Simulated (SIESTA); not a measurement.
A self-consistent single point of Na2LiLuCl6 (Fm-3m, 10 atoms in the cell) with SIESTA.

Computed with SIESTA 5.4.2 with GGA PBEsol, numerical atomic orbitals DZP, PseudoDojo PBEsol standard norm-conserving potentials (rewritten from UPF to PSML).

```xyz
10
Lattice="0.0000 5.1220 5.1220 5.1220 0.0000 5.1220 5.1220 5.1220 0.0000" Properties=species:S:1:pos:R:3 pbc="T T T"
Na     7.6830     7.6830     7.6830
Na     2.5610     2.5610     2.5610
Li     5.1220     5.1220     5.1220
Lu     0.0000     0.0000     0.0000
Cl     2.5811     5.1220     5.1220
Cl     7.6630     5.1220     5.1220
Cl     5.1220     2.5811     5.1220
Cl     5.1220     7.6630     5.1220
Cl     5.1220     5.1220     2.5811
Cl     5.1220     5.1220     7.6630
```

Reference input (self-consistent single point, DFT, GGA PBEsol, numerical atomic orbitals DZP, PseudoDojo PBEsol standard norm-conserving potentials (rewritten from UPF to PSML)): XC.functional = GGA; XC.authors = PBEsol; potentials = PseudoDojo PBEsol standard; PAO.BasisSize = DZP; PAO.EnergyShift = 0.005 Ry; MeshCutoff = 400 Ry; kgrid.MonkhorstPack = 4 4 4; OccupationFunction = FD; ElectronicTemperature = 580.23 K; PAO.Polarization.NonPerturbative = true; MaxSCFIterations = 150; SCF.Mixer.Method = Broyden. This run's input differs from it in these lines:

```diff
@@ -37,3 +37,3 @@
 PAO.Polarization.NonPerturbative true
-MeshCutoff                   400 Ry
+MeshCutoff                   300 Ry
 %block kgrid.MonkhorstPack
```

Output (repeated stretches shortened):

```
        iscf     Eharris(eV)        E_KS(eV)     FreeEng(eV)     dDmax    Ef(eV) dHmax(eV)
   scf:    1   -12073.212923   -12068.548317   -12068.548317  1.842522 -4.315489  9.646318
   scf:    2   -12071.690528   -12070.360151   -12070.360151  0.060998 -5.443696  4.534432
   scf:    3   -12070.983472   -12070.822775   -12070.822775  0.056246 -4.288862  1.574715
   scf:    4   -12070.856956   -12070.856481   -12070.856481  0.017710 -4.364379  0.478519
   scf:    5   -12070.851004   -12070.859612   -12070.859612  0.007140 -4.465339  0.384343
   [... 7 lines left out ...]
   scf:   13   -12070.863788   -12070.863788   -12070.863788  0.000022 -4.377908  0.000539
   scf:   14   -12070.863788   -12070.863788   -12070.863788  0.000016 -4.377930  0.000360
   scf:   15   -12070.863788   -12070.863788   -12070.863788  0.000011 -4.377939  0.000243
   scf:   16   -12070.863788   -12070.863788   -12070.863788  0.000007 -4.377957  0.000188
SCF Convergence by DM+H criterion
max |DM_out - DM_in|         :     0.0000073506
max |H_out - H_in|      (eV) :     0.0001884460
SCF cycle converged after 16 iterations

Using DM_out to compute the final energy and forces

siesta: E_KS(eV) =           -12070.8638

siesta: E_KS - E_eggbox =    -12070.8638

siesta: Atomic forces (eV/Ang):
     1    0.000003    0.000003    0.000003
     2   -0.000003   -0.000003   -0.000003
     3    0.000000    0.000000   -0.000000
     4    0.000000    0.000000   -0.000000
     5   -0.182068    0.000027    0.000027
     6    0.182068   -0.000027   -0.000027
     7    0.000027   -0.182068    0.000027
     8   -0.000027    0.182068   -0.000027
     9    0.000027    0.000027   -0.182068
    10   -0.000027   -0.000027    0.182068
   Tot    0.000000    0.000000   -0.000000
   Max    0.182068
   [... lines left out ...]
siesta: FreeEng =    -12070.863788
   [... lines left out ...]
siesta:     0.013513   -0.000219   -0.000219
siesta:    -0.000219    0.013513   -0.000219
siesta:    -0.000219   -0.000219    0.013513

siesta: Cell volume =        268.754087 Ang**3

siesta: Pressure (static):
siesta:                Solid            Molecule  Units
siesta:          -0.00014717         -0.00018467  Ry/Bohr**3
siesta:          -0.01351265         -0.01695542  eV/Ang**3
siesta:         -21.64964592        -27.16557862  kBar
```

The run converged in 16 iterations. Against the reference run the free energy falls by 3.2 meV/atom, the pressure hardly changes (-2.22 to -2.17 GPa), the largest force goes from 0.188 to 0.182 eV/Å and the gap on the mesh stays at 4.027 eV.

The starting cell comes from a database of computed structures (which also holds hypothetical and non-ambient phases and stackings), without a prior relaxation at this level. Its lattice was rescaled by a random factor within 2.5 % of one. Spin-orbit coupling is off. Values carry the incompleteness of an atom-centred basis.

Cost on one core of a shared machine: roughly 150 s.
